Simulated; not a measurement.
Structures of equal composition on the (0001) surface of hcp Ti: a pseudomorphic layer of Ag in the host's stacking; a pseudomorphic layer of Ag in the other hollow. The slabs share one bottom face, and each structure is named by its start. These are constructed structures in small cells; real faces may alloy, dewet or reconstruct in larger ones, and not all known structures of the face are among them. Slabs of six Ti planes (about 12 Å) under the Ag layer, Fermi-Dirac smearing of 0.1 eV. Bottom of the slabs: a bare face, its two planes held. Relaxed from the named starts with such symmetry as they have, on meshes of like density; energies extrapolated to zero smearing; no spin-orbit coupling, no U. Spin-polarised runs, if any, are marked in brackets, and their order is one that fits the cell; the others ran without spin.

Method: PBE (plane waves to 420 eV, PAW).

**Question.** Put the candidates in order of energy per 1x1 cell, lowest first, for PBE.

**Answer.** a pseudomorphic layer of Ag in the host's stacking (0.000 eV), a pseudomorphic layer of Ag in the other hollow (0.024 eV)
